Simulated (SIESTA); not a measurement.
Troubleshooting SIESTA: a failed run on a (111) slab of GaN (cut from a parent of space group no. 216; 16 atoms in the cell). The aim is a self-consistent single point with DFT, GGA PBE, numerical atomic orbitals DZP, PseudoDojo PBE standard norm-conserving potentials (rewritten from UPF to PSML).

Cell that was meant: a = 6.3388 Å, b = 6.3388 Å, c = 14.5537 Å, α = 90.00°, β = 90.00°, γ = 60.00°.

Part of the input:

```

XC.functional                GGA
XC.authors                   PBE
PAO.BasisSize                DZVP
PAO.EnergyShift              0.01 Ry
MeshCutoff                   350 Ry
%block kgrid.MonkhorstPack
```

The program printed (abridged):

```
reinit: Reading from file input.fdf

reinit: System Name: GaN
reinit: System Label: gan

size_name: Incorrect basis-size option specified, active options are:
  SZ or MINIMAL
  SZP, SZSP, SZ1P, SZP1
  DZ
  DZP, DZSP, DZP1, DZ1P or STANDARD
  DZDP, DZP2, DZ2P
  TZ
  TZP, TZSP, TZP1, TZ1P
  TZDP, TZP2, TZ2P
  TZTP, TZP3, TZ3P

Stopping Program from Node:    0
Stopping Program from Node:    0
```

### Question
From the messages shown, name the fault and mend the input.

### Answer
The fault is a value that the program does not know. The key takes a closed list of words, and names differ between codes. To fix it, use one of the words that the key accepts. The program stopped before any SCF iteration.

An input that runs soundly differs in these lines (not the only fix; some lines may just follow from the change or write a value another way):
```diff
-PAO.BasisSize                DZVP
+PAO.BasisSize                DZP
```

With that input, the run converged in 20 iterations: free energy E − TS -18877.8514 eV; Fermi level (on the code's own zero) -5.71 eV; pressure averaged over the cell with its vacuum -0.49 GPa; largest force (vector length) 1.376 eV/Å (DFT, GGA PBE, numerical atomic orbitals DZP, PseudoDojo PBE standard norm-conserving potentials (rewritten from UPF to PSML)).

On the sound input: the starting cell comes from a database of computed structures (which also holds hypothetical and non-ambient phases and stackings), without a prior relaxation at this level. The slab is cut from that crystal, and its faces are unrelaxed. Its lattice was rescaled in the plane by a random factor within 2.5 % of one. Spin polarisation is off, though cut faces can carry moments; the slab shows no gap. The two faces of this cut differ, and no dipole correction was used. Values carry the incompleteness of an atom-centred basis. Forces in this geometry exceed 1 eV/Å.
